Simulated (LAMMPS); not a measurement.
Molecular dynamics of a melt made from Al (fcc) with 50 % of Al sites Cu, 4000 atoms, at 1090 K and 0 GPa, brought to that temperature within a few picoseconds.

Computed with classical MD, pair style eam/alloy, file AlCu.eam.alloy; code LAMMPS.

| angle (°) | probability per degree, Al-Al-Cu | probability per degree, Cu-Al-Cu | probability per degree, Al-Al-Al |
|---|---|---|---|
| 31.50 | 0.0000 | 0.0000 | 0.0000 |
| 34.50 | 0.0000 | 0.0001 | 0.0000 |
| 37.50 | 0.0005 | 0.0008 | 0.0001 |
| 40.50 | 0.0024 | 0.0030 | 0.0014 |
| 43.50 | 0.0060 | 0.0069 | 0.0047 |
| 46.50 | 0.0103 | 0.0103 | 0.0080 |
| 49.50 | 0.0130 | 0.0123 | 0.0110 |
| 52.50 | 0.0153 | 0.0138 | 0.0129 |
| 55.50 | 0.0154 | 0.0137 | 0.0134 |
| 58.50 | 0.0143 | 0.0124 | 0.0124 |
| 61.50 | 0.0123 | 0.0103 | 0.0108 |
| 64.50 | 0.0104 | 0.0081 | 0.0097 |
| 67.50 | 0.0087 | 0.0069 | 0.0088 |
| 70.50 | 0.0073 | 0.0061 | 0.0075 |
| 73.50 | 0.0066 | 0.0060 | 0.0066 |
| 76.50 | 0.0066 | 0.0057 | 0.0061 |
| 79.50 | 0.0062 | 0.0060 | 0.0064 |
| 82.50 | 0.0063 | 0.0065 | 0.0067 |
| 85.50 | 0.0071 | 0.0066 | 0.0069 |
| 88.50 | 0.0078 | 0.0079 | 0.0084 |
| 91.50 | 0.0084 | 0.0084 | 0.0089 |
| 94.50 | 0.0090 | 0.0097 | 0.0087 |
| 97.50 | 0.0093 | 0.0105 | 0.0096 |
| 100.5 | 0.0100 | 0.0108 | 0.0108 |
| 103.5 | 0.0107 | 0.0111 | 0.0113 |
| 106.5 | 0.0103 | 0.0107 | 0.0109 |
| 109.5 | 0.0100 | 0.0105 | 0.0109 |
| 112.5 | 0.0092 | 0.0101 | 0.0101 |
| 115.5 | 0.0090 | 0.0096 | 0.0100 |
| 118.5 | 0.0081 | 0.0086 | 0.0088 |
| 121.5 | 0.0077 | 0.0083 | 0.0084 |
| 124.5 | 0.0070 | 0.0074 | 0.0081 |
| 127.5 | 0.0065 | 0.0071 | 0.0077 |
| 130.5 | 0.0062 | 0.0068 | 0.0069 |
| 133.5 | 0.0060 | 0.0062 | 0.0063 |
| 136.5 | 0.0056 | 0.0060 | 0.0060 |
| 139.5 | 0.0052 | 0.0062 | 0.0058 |
| 142.5 | 0.0052 | 0.0057 | 0.0057 |
| 145.5 | 0.0051 | 0.0057 | 0.0057 |
| 148.5 | 0.0046 | 0.0047 | 0.0052 |
| 151.5 | 0.0044 | 0.0047 | 0.0043 |
| 154.5 | 0.0039 | 0.0044 | 0.0041 |
| 157.5 | 0.0036 | 0.0039 | 0.0039 |
| 160.5 | 0.0032 | 0.0034 | 0.0034 |
| 163.5 | 0.0027 | 0.0029 | 0.0030 |
| 166.5 | 0.0022 | 0.0024 | 0.0024 |
| 169.5 | 0.0016 | 0.0017 | 0.0019 |
| 172.5 | 0.0011 | 0.0014 | 0.0014 |
| 175.5 | 0.0008 | 0.0008 | 0.0008 |
| 178.5 | 0.0002 | 0.0002 | 0.0004 |

Read from the full data:
- state found: liquid
- most common Al-Al-Cu angle: in the 3° bins centred on 52.5° and 55.5°, which are level within noise (mean of all 94°)
- most common Cu-Al-Cu angle: in the same two bins, again level within noise (mean of all 96°)

Caution: a run this short can hold a crystal over, or a liquid under, the potential's melting point.
